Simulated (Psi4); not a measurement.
Psi4 1.11, B3LYP/def2-svp: O=[S](=O)C(F)(F)F, charge -1, multiplicity 1, 7 atoms. The geometry is a generated start, not checked to be a minimum at this level.

```json
{
  "task": "energy",
  "method": "b3lyp",
  "basis": "def2-svp",
  "memory": "3 GB",
  "maxiter": "100",
  "keys_of_the_molecule_block": "symmetry c1",
  "scf_type": "df (default)",
  "guess": "auto, which took SAD (default)",
  "scf_initial_accelerator": "adiis (default)",
  "e_convergence": "1e-06 (default)",
  "d_convergence": "1e-06 (default)",
  "dft_radial_points": "75 (default)",
  "dft_spherical_points": "302 (default)",
  "basis_functions": "102",
  "grid_points": "149263"
}
```

```xyz
7

O      1.5197    -1.3865     0.3476
S      1.2722    -0.1783    -0.4479
O      1.8397     1.0393     0.1495
C     -0.7564     0.0955    -0.0594
F     -1.1706    -0.3280     1.1553
F     -1.2047     1.3752    -0.1795
F     -1.4999    -0.6172    -0.9656
```

Charge -1 and multiplicity 1 are set for this test and not shown to be the ground state.

One run each on 2 threads. Values of diis_max_vecs tried: 3, 6, 10 (default), 20.

### Question
Predict the course of the SCF iterations along this series.

### Answer
Fewest SCF iterations, within one of each other: 6 with 10, 10 (default) with 10, 20 with 10. The count rises to 16 at 3. All converge to one solution.

```json
[
 {"diis_max_vecs": "3", "SCF iterations": "16", "end": "same solution"},
 {"diis_max_vecs": "6", "SCF iterations": "10", "end": "same solution"},
 {"diis_max_vecs": "10 (default)", "SCF iterations": "10", "end": "same solution"},
 {"diis_max_vecs": "20", "SCF iterations": "10", "end": "same solution"}
]
```
